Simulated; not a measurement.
Response to strain in YOF

Take YOF (space group P4/nmm, No. 129; a = 3.811 Å, c = 5.421 Å; a cell from a computed database, its experimental status unchecked) as the base. Axes: x, y, z lie along a, b, c of the conventional cell.

Strains are applied to the cell and any free atomic positions relax.

Levels (PAW): PBEsol (420 eV, spin-orbit coupling left out); HSE06 (420 eV, scalar-relativistic without spin-orbit coupling).

Band gaps by level, all at the geometries relaxed with PBEsol:

| case | PBEsol | HSE06 |
|---|---|---|
| base | 5.03 eV | 6.75 eV |
| isotropic strain +2.31 % | 4.80 eV | 6.48 eV |
| uniaxial strain ε_zz = +1.31 % | 4.99 eV | 6.70 eV |
| tensor shear ε_yz = +2.87 % | 5.05 eV | 6.77 eV |

Single points use the geometry relaxed with PBEsol. The hybrid gap comes from the SCF mesh plus the semilocal run's edge points and a few special points and is an upper bound. Whether these cells are dynamically stable was not tested.
